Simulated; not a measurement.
Defect migration in zinc-blende AlSb: interstitial O, neutral cell. The step: a concerted move, in which O travels most; the atom moves 1.54 Å along (0.00, -0.17, 0.17) of the unit cell; the moving atom starts with neighbours Al at 1.71; Sb at 1.97 Å and ends with Al at 1.71; Sb at 1.97 Å. A PBE band (plane-wave PAW, one k-point at (0.250, 0.250, 0.250), 64 host sites, 49 SCF runs with any check of the saddle's order, static, no finite-size correction) gives a forward barrier of 0.95 eV. The program found a first-order saddle point. The charge state is imposed; whether it is stable for some Fermi level was not computed. Sites that were not tried may lie lower.

Single points at the band's start and saddle point can refine it. Rough cost of one point, in units of the band's mean SCF on the same machine:

```tsv
Level	Cost of one point
PBE, a 2×2×2 k-point mesh shifted by half a step	about 5
r2SCAN at 500 eV, one k-point at (0.250, 0.250, 0.250)	about 2
```

Q: Which of these move the barrier by more than 0.1 eV, and how far does each move it?

A: PBE, a 2×2×2 k-point mesh shifted by half a step: +0.17 eV; r2SCAN at 500 eV, one k-point at (0.250, 0.250, 0.250): +0.23 eV. Each functional is compared with PBE at the same k-points.

The program is an electronic-structure code.
